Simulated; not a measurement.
# A computed series for Zr: response to strain

Take Zr in the hcp (Mg type) structure (space group P6_3/mmc, No. 194; relaxed with 0.1 eV smearing) as the base.

```
Zr
1.0
    3.24432     0.00000     0.00000
   -1.62216     2.80966     0.00000
    0.00000     0.00000     5.15800
Zr
2
Direct
  0.66667   0.33333   0.75000
  0.33333   0.66667   0.25000
```

Cartesian axes are those of the cell as printed.

Strains are applied to the cell and any free atomic positions relax.

All numbers come from r2SCAN (PAW; 500 eV plane waves; no spin-orbit coupling).

Candidates:
(a) uniaxial strain ε_zz = −1.50 %
(b) uniaxial strain ε_zz = −3.00 %
(c) uniaxial strain ε_zz = −2.00 %
(d) uniaxial strain ε_zz = −0.50 %

Notes on the quantities. energy relative to the base: free energy F.

Q: Order them by energy relative to the base, lowest first.

A: (d) uniaxial strain ε_zz = −0.50 % (+0.3 meV/atom), (a) uniaxial strain ε_zz = −1.50 % (+2.9 meV/atom), (c) uniaxial strain ε_zz = −2.00 % (+5.2 meV/atom), (b) uniaxial strain ε_zz = −3.00 % (+12 meV/atom)

Whether these cells are dynamically stable was not tested. The final runs are not spin-polarised.
